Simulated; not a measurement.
PBE against PBEsol: YOF, pressure 0.9 GPa

Take YOF (space group R-3m, No. 166; a = 3.8195 Å, c = 19.1100 Å (hexagonal axes)) as the base.

(Cell as relaxed with PBE.)

Levels (PAW): PBE (420 eV, no SOC); PBEsol (420 eV, without spin-orbit coupling).

Each level relaxes its own structure.

| base | PBE | PBEsol |
|---|---|---|
| volume per atom | 13.41 Å³ | 12.90 Å³ |
| lattice parameter a | 3.820 Å | 3.774 Å |
| band gap | 4.99 eV | 4.96 eV |

Perturbation: a hydrostatic pressure of 0.9 GPa.

| quantity | PBE | PBEsol |
|---|---|---|
| gap character | direct at H₀–L (14 % along) | [?] |
| volume per atom | 13.32 Å³ | [?] |
| shift of the gap caused by the change | +0.01 eV | [?] |

Q: Given the PBE results, estimate those of PBEsol.

A: 
- gap character, PBEsol: direct at H₀–L (14 % along)
- volume per atom, PBEsol: 12.82 Å³
- shift of the gap caused by the change, PBEsol: +0.01 eV

PBE's volume per atom lies 0.50 Å³ above PBEsol's (3.9 %); the two agree on the gap character and shift of the gap caused by the change. Neither level is exact; PBEsol is the comparison here, not a measurement.

Load acts through the strain it causes; cell and atoms are relaxed under it. Stability against distortions was not tested.
